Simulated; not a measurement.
The structure below was relaxed with the program, r2SCAN, PAW, cutoff 500 eV, no spin-orbit coupling, earlier PAW set, at pressure 9 GPa.

```
TaAs
1.0
   -1.70005     1.70005     5.74173
    1.70005    -1.70005     5.74173
    1.70005     1.70005    -5.74173
Ta As
2 2
Direct
  0.99901   0.99901   0.00000
  0.74901   0.24901   0.50000
  0.41699   0.41699   0.00000
  0.16699   0.66699   0.50000
```

Question: Find the space group and the Wyckoff positions.

Answer: Space group I4₁md (No. 109); a = b = 3.4001 Å, c = 11.4835 Å, α = β = γ = 90.00°

```csv
atom,site,symmetry,x,y,z
Ta,4a,2mm.,0.0000,0.0000,0.7490
As,4a,2mm.,0.0000,0.0000,0.1670
```

Question: Describe the coordination.

Answer: The crystal has 8 atoms in its conventional cell. Lattice parameters: a = 3.4001 Å, b = 3.4001 Å, c = 11.4835 Å, α = 90.00°, β = 90.00°, γ = 90.00°. Ta is coordinated by 6 As at 2.571–2.582 Å and 8 Ta (4 at 3.336 Å and 4 at 3.400 Å). As is surrounded by 6 Ta at 2.571–2.582 Å (trigonal prismatic). (Neighbours: up to the widest gap in distance over summed covalent radii, below 1.35.)

Spin-orbit coupling, missing from the scalar runs, can matter with Ta. Load acts through the strain it causes; cell and atoms are relaxed under it. Stability against distortions was not tested. No other phases were tried under pressure. All final runs are without spin polarisation. The cell was made from TaAs (space group I4_1md, No. 109) by this change: pressure 9 GPa.
